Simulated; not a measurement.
Start from GaAs in the zinc blende structure (space group F-43m, No. 216; a = 5.746 Å).

The other end (x = 1) is AlAs in the zinc blende structure (space group F-43m, No. 216): 23.50 Å³/atom, gap 1.50 eV.

Level of theory: PBE (PAW; 420 eV plane waves; spin-orbit coupling left out).

One thing is altered: Al replaces 25.0 % of the Ga, ordered in a cell of 8 atoms (starting symmetry P-43m) and fully relaxed.

Starting cell:

```
AlGa3As4
1.0
   -5.74131     0.00000     0.00000
    0.00000    -5.74131     0.00000
    0.00000     0.00000     5.74131
As Ga Al
4 3 1
Direct
  0.25000   0.25000   0.75000
  0.75000   0.25000   0.25000
  0.25000   0.75000   0.25000
  0.75000   0.75000   0.75000
  0.00000   0.00000   0.00000
  0.50000   0.00000   0.50000
  0.00000   0.50000   0.50000
  0.50000   0.50000   0.00000
```

Question: What does the calculation give for the hole mass after the change?

Answer: The hole mass (degenerate bands, along [100]) is 0.035, 0.41, 0.41 mₑ (at Γ).

Question: What happens to the electron mass?

Answer: The electron mass comes out as 0.036 mₑ (at Γ).

Question: Predict the new deviation of the volume from the linear.

Answer: The deviation of the volume from the linear (Vegard-type) interpolation amounts to 0.0 %.

Each cell is one ordered arrangement of few atoms, which overstates ordering effects compared with a random alloy. Effective masses come from finite differences of ±0.01 Å⁻¹. Stability against distortions was not tested.
